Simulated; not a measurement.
**Antifluorite Li₂Se: bulk modulus by level of theory**

No measured value is used here.

```json
[
 {"level (code)": "LDA", "value (GPa)": "(withheld)", "cell (Å³/atom)": "16.68"},
 {"level (code)": "PBE", "value (GPa)": "(withheld)", "cell (Å³/atom)": "18.06"},
 {"level (code)": "PBEsol", "value (GPa)": "35.1", "cell (Å³/atom)": "17.51"},
 {"level (code)": "r²SCAN", "value (GPa)": "35.3", "cell (Å³/atom)": "17.87"},
 {"level (code)": "HSE06", "value (GPa)": "35.7", "cell (Å³/atom)": "17.72"},
 {"level (code)": "PBE0", "value (GPa)": "35.8", "cell (Å³/atom)": "17.73"}
]
```

Question: Some entries are withheld; supply them.

Answer: 
- LDA, value (GPa): 38.5
- PBE, value (GPa): 33.7

Each level is taken at its own relaxed cell. Cutoffs and k meshes differ between the levels. The program's density-functional and Hartree–Fock values are scalar-relativistic unless marked +SOC, with PAW data made under PBE.
